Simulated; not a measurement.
The parent structure is BP in the zinc blende structure (space group F-43m, No. 216; a = 4.536 Å).

All numbers come from DFT with r2SCAN, PAW potentials and a 500 eV plane-wave cutoff, without spin-orbit coupling, earlier PAW set.

Before the change:

The width of the top valence band is 5.74 eV. The band gap comes out as 1.41 eV and the volume per atom is 11.67 Å³. The gap character is indirect, Γ → Γ–X (83 % along).

The change: cell and atoms relaxed at a pressure of 60 GPa.

### Question
How does this affect the width of the top valence band, band gap, volume per atom and gap character?

### Answer
The width of the top valence band rises by 1.474 eV to 7.22 eV; the band gap falls by 0.41 eV (1.41 eV → 1.00 eV); the volume per atom drops by 2.41 Å³ to 9.26 Å³; the gap character goes from indirect, Γ → Γ–X (83 % along) to indirect, Γ → X.

Load acts through the strain it causes; cell and atoms are relaxed under it. Whether these cells are dynamically stable was not tested. Competing high-pressure phases were not computed.
